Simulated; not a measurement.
**(CsPbCl3)n/(CsGeI3)m (001) superlattices, cubic perovskite type**

Atoms and period relaxed at a fixed in-plane lattice; gaps on the mesh and listed points. Materials are held in the type named, stable or not. The perovskite layers start from the cubic type and stay untilted by symmetry, but they are strained tetragonally and relax to a polar structure (P4mm), with ions shifted off-centre along the growth axis.

Method: PBE (plane waves to 420 eV, PAW). Spin–orbit coupling is left out; with elements this heavy it can move edges by tenths of an eV.

| n/m | in-plane lattice | period (Å) | PBE gap (eV) |
|---|---|---|---|
| (1) 2/6 | CsGeI3 | 48.55 | 0.91 |
| (2) 4/2 | CsGeI3 | 35.07 | 0.99 |
| (3) 4/4 | CsGeI3 | 47.47 | 0.90 |
| (4) 3/6 | CsPbCl3 | … | 0.81 |
| (5) 4/4 | CsPbCl3 | 49.02 | 0.79 |
| (6) 6/2 | CsPbCl3 | 47.38 | 0.92 |

Fill in the missing entries.


- (4) 3/6, period (Å): 56.36
